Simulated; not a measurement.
Consider CdS in the zinc blende structure (space group F-43m, No. 216; a = 5.824 Å).

Levels (PAW): PBEsol (420 eV, scalar-relativistic without spin-orbit coupling); HSE06+SOC (420 eV, spin-orbit coupling included).

The geometry is relaxed with PBEsol.

| Item | Value |
|---|---|
| PBEsol valence-band top at Γ | 0.00, 0.00, 0.00 eV |
| PBEsol lowest conduction level above the VBM at special points | Γ 1.01 eV; L 2.89 eV; X 3.39 eV |

Task: How does going to HSE06+SOC change the valence-band top at Γ and lowest conduction level above the VBM at special points?

Result: The valence-band top at Γ (three highest Kramers pairs, from the VBM) goes from 0.00, 0.00, 0.00 eV to 0.00, 0.00, -0.06 eV; the lowest conduction level above the VBM at special points changes from Γ 1.01 eV; L 2.89 eV; X 3.39 eV to Γ 2.15 eV; L 4.09 eV; X 4.42 eV. The threefold valence maximum splits by Δso ≈ 0.06 eV.

Single points use the geometry relaxed with PBEsol. Differences between runs with and without spin-orbit coupling are approximate. The levels and masses belong to the bands next to the band gap. No phonon test of stability was made.
